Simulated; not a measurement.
# A computed series for HgF2: response to strain

Consider HgF2 in the fluorite structure (space group Fm-3m, No. 225; a = 5.539 Å).

Strains are applied to the cell and any free atomic positions relax.

Level of theory: PBEsol (plane waves to 420 eV, PAW, no spin-orbit coupling).

Notes on the quantities. energy relative to the base: free energy F.

| isotropic strain (%) | energy relative to the base (meV/atom) |
|---|---|
| -3 | 41.1 |
| -2.5 | 28.0 |
| -1 | 4.2 |
| -0.5 | ? |
| 0 | 0.0 |
| 0.5 | 1.0 |
| 1 | 3.9 |
| 2 | 14.8 |
| 2.5 | 22.8 |

Q: Fit ΔE = Aε² + Bε³ (ε in %) to the rows shown and predict the withheld row.

A: Least squares on the printed values gives A = 4.06 and B = -0.17 meV/atom (largest residual 0.1 meV/atom); this predicts 1.0 meV/atom, and the run gives 1.1 meV/atom, in agreement.

No phonon test of stability was made.

The program is a quantum-chemistry and plane-wave code.
